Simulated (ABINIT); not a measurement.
Input and output of a self-consistent single point for MgSiH₂O₄ (Pm, 8 atoms in the cell) (ABINIT)

Method of the run: LDA (PW92), norm-conserving pseudopotentials (PseudoDojo nc-sr-04 LDA standard) (plane waves; ABINIT 10.0.3).

Input:

```
# MgSi(HO2)2, PseudoDojo nc-sr-04 LDA standard
pp_dirpath "./"
pseudos "Mg.upf, Si.upf, H.upf, O.upf"
acell 8.1920572366 5.4038797232 9.0728397301
rprim
         1.0000000000   -0.0000000000    0.0000000000
        -0.0000000000    1.0000000000   -0.0000000000
        -0.0582957378   -0.0000000000    0.9982993574
natom 8
ntypat 4
znucl 12 14 1 8
typat 1 2 3 3 4 4 4 4
xred
         0.5003600000    0.5000000000    0.4753900000
         0.0009800000    0.0000000000    0.0024700000
         0.9785200000    0.0000000000    0.5169100000
         0.4653500000    0.5000000000    0.9714600000
         0.2237100000    0.0000000000    0.3090900000
         0.2480900000    0.5000000000    0.8594200000
         0.8025900000    0.0000000000    0.6586500000
         0.7718900000    0.5000000000    0.1064200000
ecut 84 Ry
ixc 7
occopt 1
nband 22
kptopt 1
ngkpt 4 6 4
nshiftk 1
shiftk 0 0 0
nstep 60
tolvrs 1.0e-12
diemac 6
prtwf 0
prtden 0
prtvol 1
enunit 2
```

Log, with long lists cut:

```
 Symmetries : space group Pm (#  6); Bravais mP (primitive monocl.)

 -outvars: echo values of preprocessed input variables --------
            acell      8.1920572366E+00  5.4038797232E+00  9.0728397301E+00 Bohr
           diemac      6.00000000E+00
             ecut      4.20000000E+01 Hartree
           enunit           2
              ixc           7
         kptrlatt        4    0    0      0    6    0      0    0    4
          kptrlen      3.24232783E+01
            natom           8
            nband          22
            ngfft          48      32      54
             nkpt          40
            nstep          60
             nsym           2
           ntypat           4
            rprim      1.0000000000E+00 -0.0000000000E+00  0.0000000000E+00
                      -0.0000000000E+00  1.0000000000E+00 -0.0000000000E+00
                      -5.8295737800E-02 -0.0000000000E+00  9.9829935740E-01
          spgroup           6
           tolvrs      1.00000000E-12
            typat      1  2  3  3  4  4  4  4
             xred      5.0036000000E-01  5.0000000000E-01  4.7539000000E-01
                       9.8000000000E-04  0.0000000000E+00  2.4700000000E-03
                       9.7852000000E-01  0.0000000000E+00  5.1691000000E-01
                       4.6535000000E-01  5.0000000000E-01  9.7146000000E-01
                       2.2371000000E-01  0.0000000000E+00  3.0909000000E-01
                       2.4809000000E-01  5.0000000000E-01  8.5942000000E-01
                       8.0259000000E-01  0.0000000000E+00  6.5865000000E-01
                       7.7189000000E-01  5.0000000000E-01  1.0642000000E-01
            znucl       12.00000   14.00000    1.00000    8.00000

== DATASET  1 ==================================================================

 Exchange-correlation functional for the present dataset will be:
  LDA: Perdew-Wang 92 LSD fit to Ceperley-Alder data - ixc=7
 Citation for XC functional:
  J.P.Perdew and Y.Wang, PRB 45, 13244 (1992)

 Real(R)+Recip(G) space primitive vectors, cartesian coordinates (Bohr,Bohr^-1):
 R(1)=  8.1920572  0.0000000  0.0000000  G(1)=  0.1220695  0.0000000  0.0071283
 R(2)=  0.0000000  5.4038797  0.0000000  G(2)=  0.0000000  0.1850522  0.0000000
 R(3)= -0.5289079  0.0000000  9.0574101  G(3)=  0.0000000  0.0000000  0.1104068
 Unit cell volume ucvol=  4.0096151E+02 bohr^3
 Angles (23,13,12)=  9.00000000E+01  9.33419945E+01  9.00000000E+01 degrees

 getcut: wavevector=  0.0000  0.0000  0.0000  ngfft=  48  32  54
         ecut(hartree)=     42.000   => boxcut(ratio)=   2.00873

12 -1012 1 -1 1510                            pspcod,pspxc,lmax,lloc,mmax
     nproj     2     2     0

12 -1012 2 -1 1510                            pspcod,pspxc,lmax,lloc,mmax
     nproj     2     2     2

12 -1012 1 -1 1180                            pspcod,pspxc,lmax,lloc,mmax
     nproj     2     1     0

12 -1012 2 -1 926                             pspcod,pspxc,lmax,lloc,mmax
     nproj     2     2     1

   1.66868289E+03                                ecore*ucvol(ha*bohr**3)

_setup2: Arith. and geom. avg. npw (full set) are    5211.823    5211.809

--- !BeginCycle
solver: {iscf: 7, nstep: 60, nline: 4, wfoptalg: 0, }
tolerances: {tolvrs: 1.00E-12, }
...

     iter   Etot(hartree)      deltaE(h)  residm     vres2
 ETOT  1  -130.66124688957    -1.307E+02 2.487E-01 7.129E+02
 ETOT  2  -130.79345967293    -1.322E-01 7.614E-02 6.235E+02
 ETOT  3  -131.04076607897    -2.473E-01 1.560E-02 1.342E+01
 ETOT  4  -131.04416056605    -3.394E-03 2.923E-03 1.439E+00
 ETOT  5  -131.04455649728    -3.959E-04 1.057E-03 1.103E-01
 ETOT  6  -131.04458475421    -2.826E-05 6.726E-04 4.183E-03
   [... 3 lines left out ...]
 ETOT 10  -131.04458573831    -5.679E-11 4.614E-05 5.825E-07
 ETOT 11  -131.04458573845    -1.395E-10 2.565E-05 5.929E-09
 ETOT 12  -131.04458573845    -6.821E-13 4.361E-05 2.490E-10
 ETOT 13  -131.04458573845     5.684E-13 2.416E-05 1.092E-10
 ETOT 14  -131.04458573845     5.400E-13 4.110E-05 9.317E-13

 At SCF step   14       vres2   =  9.32E-13 < tolvrs=  1.00E-12 =>converged.

 Cartesian components of stress tensor (hartree/bohr^3)
  sigma(1 1)=  3.80208130E-04  sigma(3 2)=  0.00000000E+00
  sigma(2 2)=  3.92279341E-04  sigma(3 1)=  3.14981393E-05
  sigma(3 3)=  3.90338607E-04  sigma(2 1)=  0.00000000E+00

 ----iterations are completed or convergence reached----

 reduced coordinates (array xred) for    8 atoms
       0.500360000000      0.500000000000      0.475390000000
       0.000980000000      0.000000000000      0.002470000000
       0.978520000000      0.000000000000      0.516910000000
       0.465350000000      0.500000000000      0.971460000000
       0.223710000000      0.000000000000      0.309090000000
       0.248090000000      0.500000000000      0.859420000000
       0.802590000000      0.000000000000      0.658650000000
       0.771890000000      0.500000000000      0.106420000000
 cartesian forces (eV/Angstrom) at end:
    1     -0.01248398280070    -0.00000000000000    -0.03723010470753
    2      0.02571126108034    -0.00000000000000     0.02968334968272
    3      0.11457304167855    -0.00000000000000    -0.06731047190407
    4      0.05211562431189    -0.00000000000000     0.02039527331442
    5     -0.09033356436551    -0.00000000000000    -0.27490325222938
    6     -0.27348123634808    -0.00000000000000     0.15114840038161
    7     -0.05945642765566    -0.00000000000000     0.34402531275271
    8      0.24335528409916    -0.00000000000000    -0.16580850729049
 frms,max,avg= 1.3131487E-01 3.4402531E-01  -1.739E-05  0.000E+00  5.622E-05 e/A
 length scales=  8.192057236600  5.403879723200  9.072839730100 bohr
              =  4.335049981073  2.859609987479  4.801140002359 angstroms
 Fermi (or HOMO) energy (hartree) =   0.13692   Average Vxc (hartree)=  -0.43150
 Eigenvalues (hartree) for nkpt=  40  k points:
 kpt#   1, nband= 22, wtk=  0.01042, kpt=  0.0000  0.0000  0.0000 (reduced coord)
  -2.49828   -1.30305   -1.30149   -1.30023   -0.60129   -0.51148   -0.48904   -0.45877
  -0.17306   -0.11220   -0.05101   -0.00448    0.00339    0.02057    0.06061    0.06111
   0.11132    0.11308    0.12862    0.13498    0.31078    0.41075
 prteigrs : prtvol=0 or 1, do not print more k-points.

 Fermi (or HOMO) energy (eV) =   3.72581   Average Vxc (eV)= -11.74174
 Eigenvalues (   eV  ) for nkpt=  40  k points:
 kpt#   1, nband= 22, wtk=  0.01042, kpt=  0.0000  0.0000  0.0000 (reduced coord)
 -67.98168  -35.45782  -35.41545  -35.38102  -16.36203  -13.91804  -13.30739  -12.48375
  -4.70924   -3.05324   -1.38799   -0.12192    0.09227    0.55974    1.64929    1.66280
   3.02904    3.07694    3.49981    3.67307    8.45681   11.17702
 prteigrs : prtvol=0 or 1, do not print more k-points.

--- !EnergyTerms
comment             : Components of total free energy in Hartree
kinetic             :  8.16944004608484E+01
hartree             :  3.61472259325224E+01
xc                  : -2.67625282214829E+01
Ewald energy        : -8.73628039567139E+01
psp_core            :  4.16170345264904E+00
local_psp           : -1.10061894786970E+02
non_local_psp       : -2.88606886193011E+01
total_energy        : -1.31044585738448E+02
total_energy_eV     : -3.56590452530359E+03
band_energy         : -1.66342105949949E+01
...

-Cartesian components of stress tensor (GPa)         [Pressure= -1.1404E+01 GPa]
- sigma(1 1)=  1.11861075E+01  sigma(3 2)=  0.00000000E+00
- sigma(2 2)=  1.15412547E+01  sigma(3 1)=  9.26707096E-01
- sigma(3 3)=  1.14841564E+01  sigma(2 1)=  0.00000000E+00

 Calculation completed.
```

The run converged in 14 iterations.

The starting cell comes from a database of computed structures (which also holds hypothetical and non-ambient phases and stackings), without a prior relaxation at this level. With a pressure of about -11 GPa the cell is away from its equilibrium volume at this level.

Cost on one core of a shared machine: roughly 2 min.
